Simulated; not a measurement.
**Short convergence ladders for V3Ir (Pmm2, 8 atoms in the cell)**

```yaml
crystal:
  lattice:
    - [4.73891, 0.00000, 0.00000]
    - [0.00000, 4.73891, 0.00000]
    - [0.00000, 0.00000, 4.73891]
  atoms:
    - { symbol: V, position: [0.50000, 0.25000, 0.00000] }
    - { symbol: V, position: [0.50000, 0.75000, 0.00000] }
    - { symbol: V, position: [0.26055, 0.00000, 0.50000] }
    - { symbol: V, position: [0.75000, 0.00000, 0.50000] }
    - { symbol: V, position: [0.00000, 0.50000, 0.25000] }
    - { symbol: V, position: [0.00000, 0.50000, 0.75000] }
    - { symbol: Ir, position: [0.50000, 0.50000, 0.50000] }
    - { symbol: Ir, position: [0.00000, 0.00000, 0.00000] }
```

Base method: PBEsol, default PAW files made with PBE (plane waves).

Base settings: basis.ecutwfc = 420 eV; kpoints.mp_grid.grid = 5 5 5; hamiltonian.xc = pbesol; hamiltonian.pseudopotentials = {kind: paw} (the program's default PAW files); scf.occupations.method = gaussian; scf.occupations.width = 0.1 eV.

The count of work is k-points × plane waves × bands × iterations; it is no time. Core times come from one kind of shared machine, to one figure; runs under 30 s give none.

**The k-point mesh**

Only quantities that move along the ladder and can be compared are tabulated.

```tsv
kpoints.mp_grid.grid	free energy less the last step's (meV/atom)	pressure (GPa)	largest difference of a force vector from the last step's (eV/Å)	count of work / last	core time / last (rough)
1 1 1	-476.70	-12.32	0.324	0.0029	–
2 2 2	33.16	-1.42	0.216	0.018	–
3 3 3	9.16	-1.23	0.029	0.016	–
5 5 5	6.33	-1.35	0.028	0.053	–
6 6 6	-2.24	-1.59	0.015	0.12	0.1
10 10 10	0.45	-1.53	0.004	0.42	0.4
11 11 11	-0.31	-1.56	0.002	0.42	0.5
14 14 14	0.00	-1.55	0.000	1.0	1
```

Coarsest kpoints.mp_grid.grid that holds the pressure within 0.5 GPa of the last step, with all finer ones: 2 2 2, at 0.018 of the last step's count of work; the step before is off by 11 GPa.

Coarsest kpoints.mp_grid.grid that holds the forces within 0.01 eV/Å of the last step, with all finer ones: 10 10 10, at 0.42 of the last step's count of work and about 0.4 of the last step's time; the step before is off by 0.015 eV/Å.

Coarsest kpoints.mp_grid.grid that holds the free energy within 5 meV/atom of the last step, with all finer ones: 6 6 6, at 0.12 of the last step's count of work and about 0.1 of the last step's time; the step before is off by 6.3 meV/atom.

**The k-point mesh at a smearing width of 0.05 eV**

In this ladder: scf.occupations.width = 0.05 eV.

The second cell is the first with its lattice scaled by 0.98.

Only quantities that move along the ladder and can be compared are tabulated.

| kpoints.mp_grid.grid | free energy less the last step's (meV/atom) | energy of the compressed cell less the first (meV/atom) | pressure (GPa) | largest difference of a force vector from the last step's (eV/Å) | count of work / last | core time / last (rough) |
|---|---|---|---|---|---|---|
| 3 3 3 | 10.13 | 34.63 | -1.22 | 0.030 | 0.016 | – |
| 4 4 4 | -5.98 | 31.08 | -1.82 | 0.058 | 0.062 | – |
| 5 5 5 | 6.77 | 33.76 | -1.35 | 0.051 | 0.053 | – |
| 8 8 8 | 0.01 | 33.08 | -1.51 | 0.009 | 0.24 | 0.2 |
| 11 11 11 | -0.41 | 32.67 | -1.57 | 0.001 | 0.42 | 0.4 |
| 14 14 14 | 0.00 | 32.78 | -1.55 | 0.000 | 1.0 | 1 |

Coarsest kpoints.mp_grid.grid that holds the free energy within 5 meV/atom of the last step, with all finer ones: 8 8 8, at 0.24 of the last step's count of work and about 0.2 of the last step's time; the step before is off by 6.8 meV/atom.

Coarsest kpoints.mp_grid.grid that holds the energy of the compressed cell less the first within 0.5 meV/atom of the last step, with all finer ones: 8 8 8, at 0.24 of the last step's count of work and about 0.2 of the last step's time; the step before is off by 0.97 meV/atom.

Coarsest kpoints.mp_grid.grid that holds the forces within 0.02 eV/Å of the last step, with all finer ones: 8 8 8, at 0.24 of the last step's count of work and about 0.2 of the last step's time; the step before is off by 0.051 eV/Å.

The energy difference between the two cells stays within 1 meV/atom of the last step's from 5 5 5 on, the total only from 8 8 8 on: much of the error is common to both cells and cancels.

**The width of Gaussian smearing**

In this ladder: kpoints.mp_grid.grid = 8 8 8.

Narrow widths need finer meshes than wide ones, so the last steps can hold mesh noise.

Only quantities that move along the ladder and can be compared are tabulated; pressure and forces are left out, as mesh noise rules them at narrow widths.

| scf.occupations.width | free energy less the last step's (meV/atom) | energy extrapolated to zero width less the last step's (meV/atom) | core time / last (rough) |
|---|---|---|---|
| 1 eV | -226.01 | 32.15 | 1.0 |
| 0.5 eV | -45.22 | 6.18 | 0.9 |
| 0.3 eV | -13.43 | 1.50 | 1 |
| 0.1 eV | 0.00 | 0.00 | 1 |

Widest scf.occupations.width that holds the free energy within 5 meV/atom: not settled: the last two steps still differ by 13 meV/atom, over half the tolerance, so the ladder does not show it.

Widest scf.occupations.width that holds the energy extrapolated to zero width within 2 meV/atom: not settled: the last two steps still differ by 1.5 meV/atom, over half the tolerance, so the ladder does not show it.

The extrapolation to zero width removes most of the smearing's effect on the energy.

On the base run: the starting cell comes from a database of computed structures (which also holds hypothetical and non-ambient phases and stackings), without a prior relaxation at this level. Its lattice was rescaled by up to half a per cent. One atom was moved a little off its site on purpose. Spin polarisation is off. The program's pressure includes its estimate of the finite-basis (Pulay) stress.

Left out of this page: 1 run of the series outside the window shown, repeating another row's setting, or not comparable.

Keys are those of the program.
